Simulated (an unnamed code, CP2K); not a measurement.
An unnamed-code input for a self-consistent single point of KI (Fm-3m, 2 atoms in the cell) (DFT, PBE, plane waves, PAW files):

Unnamed-code input:
```yaml
# KI
crystal:
  lattice:
    - [0.00000000, 3.55660500, 3.55660500]
    - [3.55660500, 0.00000000, 3.55660500]
    - [3.55660500, 3.55660500, 0.00000000]
  atoms:
    - { symbol: K, position: [0.00000000, 0.00000000, 0.00000000] }
    - { symbol: I, position: [0.50000000, 0.50000000, 0.50000000] }
kpoints:
  mp_grid: { grid: [7, 7, 7] }
hamiltonian:
  xc: pbe
  pseudopotentials: { paw: { folder: ./paw }, kind: paw }
scf:
  occupations: { method: fermi_dirac, width: 0.05 }
output:
  forces: true
  eigenvalues: true
  stress: true
```

### Question
Give the CP2K input for the same structure, mesh, smearing and functional.

### Answer
One input that does it (others would too):

```
&GLOBAL
  PROJECT run
  RUN_TYPE ENERGY_FORCE
  PRINT_LEVEL LOW
&END GLOBAL
&FORCE_EVAL
  METHOD Quickstep
  STRESS_TENSOR ANALYTICAL
  &DFT
    BASIS_SET_FILE_NAME BASIS_MOLOPT
    POTENTIAL_FILE_NAME GTH_POTENTIALS
    &QS
      METHOD GPW
      EPS_DEFAULT 1E-10
    &END QS
    &MGRID
      CUTOFF 500
      REL_CUTOFF 60
      NGRIDS 5
    &END MGRID
    &SCF
      SCF_GUESS ATOMIC
      EPS_SCF 1E-7
      MAX_SCF 100
      ADDED_MOS 4
      &DIAGONALIZATION
        ALGORITHM STANDARD
      &END DIAGONALIZATION
      &MIXING
        METHOD BROYDEN_MIXING
        ALPHA 0.4
        NBUFFER 12
        BETA 1
      &END MIXING
      &SMEAR ON
        METHOD FERMI_DIRAC
        ELECTRONIC_TEMPERATURE [K] 580.23
      &END SMEAR
    &END SCF
    &KPOINTS
      SCHEME MONKHORST-PACK 7 7 7
    &END KPOINTS
    &XC
      &XC_FUNCTIONAL PBE
      &END XC_FUNCTIONAL
    &END XC
    &PRINT
      &MO
        EIGENVALUES T
        OCCUPATION_NUMBERS T
        NDIGITS 8
        FILENAME mo
        &EACH
          QS_SCF 0
        &END EACH
        ADD_LAST NUMERIC
      &END MO
      &MULLIKEN OFF
      &END MULLIKEN
    &END PRINT
  &END DFT
  &SUBSYS
    &CELL
      A 5.02979900 0.00000000 0.00000000
      B 2.51490000 4.35593400 0.00000000
      C 2.51490000 1.45197800 4.10681400
      PERIODIC XYZ
    &END CELL
    &COORD
      K        0.00000000     0.00000000     0.00000000
      I        5.02979950     2.90395600     2.05340700
    &END COORD
    &KIND K
      BASIS_SET DZVP-MOLOPT-SR-GTH-q9
      POTENTIAL GTH-PBE-q9
    &END KIND
    &KIND I
      BASIS_SET DZVP-MOLOPT-SR-GTH-q7
      POTENTIAL GTH-PBE-q7
    &END KIND
  &END SUBSYS
  &PRINT
    &FORCES ON
    &END FORCES
    &STRESS_TENSOR ON
    &END STRESS_TENSOR
  &END PRINT
&END FORCE_EVAL
```

Basis settings and potentials, where a program has them, do not carry over. This input uses DFT PBE, GPW, DZVP-MOLOPT-SR-GTH basis, GTH-PBE potentials (GTH_POTENTIALS). Both were run: pressure 0.33 GPa in the unnamed code and 0.38 in CP2K; gap on the mesh 3.920 eV in the unnamed code and 3.874 in CP2K. The unnamed code's pressure is the one without its finite-basis correction.

On CP2K: the starting cell comes from a database of computed structures (which also holds hypothetical and non-ambient phases and stackings), without a prior relaxation at this level. Its lattice was rescaled by a random factor within 2.5 % of one. Spin-orbit coupling is off. Values carry the incompleteness of an atom-centred basis.

On the unnamed code: the starting cell comes from a database of computed structures (which also holds hypothetical and non-ambient phases and stackings), without a prior relaxation at this level. Its lattice was rescaled by a random factor within 2.5 % of one. Spin-orbit coupling is off.
